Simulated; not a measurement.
Ru (model structure, from the fcc type, Fm-3m, No. 225): properties by level of theory

```json
[
 {"level (code)": "LDA", "lattice parameter a (Å)": "3.746", "cohesive energy (eV/atom)": "8.66"},
 {"level (code)": "PBE", "lattice parameter a (Å)": "3.811", "cohesive energy (eV/atom)": "6.64"},
 {"level (code)": "r²SCAN+rVV10", "lattice parameter a (Å)": "3.775", "cohesive energy (eV/atom)": "6.57"}
]
```

The program's density-functional and Hartree–Fock values are scalar-relativistic unless marked +SOC, with PAW data made under PBE.

The computed numbers hold no vibrational or temperature effects.

A model structure was made by putting elements into a prototype or built by hand; it is no filed structure, need not be a known phase, and can be a saddle point held by its symmetry.

The program is a code for electronic structure.
